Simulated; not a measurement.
# A computed series for MnAlGe: pressure series

The reference is MnAlGe (space group P4/nmm, No. 129; a = 3.850 Å, c = 5.821 Å; ferromagnetic).

Cell and atoms are relaxed at each pressure.

Calculations: PBEsol (PAW; 420 eV plane waves; scalar-relativistic without spin-orbit coupling).

Notes on the quantities. enthalpy: H = E + PV relative to the base's energy.

```csv
change,largest site moment,volume per atom,enthalpy
base,1.73 μB,14.38 Å³,–
pressure −2 GPa,1.75 μB,14.60 Å³,-0.18 eV/atom
pressure −1 GPa,1.74 μB,14.49 Å³,-0.09 eV/atom
pressure 0.3 GPa,1.73 μB,14.35 Å³,+0.03 eV/atom
pressure 0.7 GPa,1.72 μB,___,+0.06 eV/atom
pressure 1.5 GPa,1.71 μB,14.22 Å³,+0.13 eV/atom
pressure 3 GPa,1.70 μB,14.08 Å³,+0.27 eV/atom
pressure 5 GPa,1.69 μB,13.90 Å³,+0.44 eV/atom
pressure 7.5 GPa,1.67 μB,13.69 Å³,+0.66 eV/atom
pressure 10 GPa,1.65 μB,13.49 Å³,+0.87 eV/atom
```

Q: Fill in the withheld entries from the trend.

A: 
- pressure 0.7 GPa, volume per atom: 14.31 Å³

Other magnetic orders, which the real material may have, were not ruled out. Load acts through the strain it causes; cell and atoms are relaxed under it. Whether these cells are dynamically stable was not tested. Competing high-pressure phases were not computed.
